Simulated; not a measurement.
Formation energies of neutral defects against the elements (graphite for carbon, diatomic gases, S8), in bcc W (eV), each at one geometry relaxed with PBE and evaluated with PBE, r2SCAN. Cell and caveats: 54-site cell; 4×4×4 shifted k-points; no spin–orbit coupling; energies good to tenths of an eV; the relaxation kept the symmetry of the starting site.

```json
[
 {"defect": "Nb on the W site", "x: PBE (eV)": "-0.34", "y: r2SCAN (eV)": "-0.42"},
 {"defect": "Mo on the W site", "x: PBE (eV)": "-0.01", "y: r2SCAN (eV)": "-0.01"},
 {"defect": "Zr on the W site", "x: PBE (eV)": "0.03", "y: r2SCAN (eV)": "-0.01"},
 {"defect": "Zn on the W site", "x: PBE (eV)": "0.94", "y: r2SCAN (eV)": "1.04"},
 {"defect": "P on the W site", "x: PBE (eV)": "1.07", "y: r2SCAN (eV)": "1.37"},
 {"defect": "Ag on the W site", "x: PBE (eV)": "2.25", "y: r2SCAN (eV)": "2.44"},
 {"defect": "W vacancy", "x: PBE (eV)": "3.11", "y: r2SCAN (eV)": "3.58"},
 {"defect": "Cl on the W site", "x: PBE (eV)": "4.23", "y: r2SCAN (eV)": "4.69"},
 {"defect": "B on the W site", "x: PBE (eV)": "2.85", "y: r2SCAN (eV)": "?"}
]
```

### Question
Fit a straight line to the 8 complete rows and predict the last.

### Answer
Means: x = 1.410, y = 1.585; Sxx = 18.868, Sxy = 21.170. Slope 21.170 / 18.868 = 1.12, intercept 1.585 − 1.12 × 1.410 = 0.01 eV; the rows scatter by 0.09 eV about the line, and R² = 1.00. Prediction: 0.01 + 1.12 × 2.85 = 3.20 eV. The calculation gave 3.19 eV, 0.01 eV below the line, within its scatter.
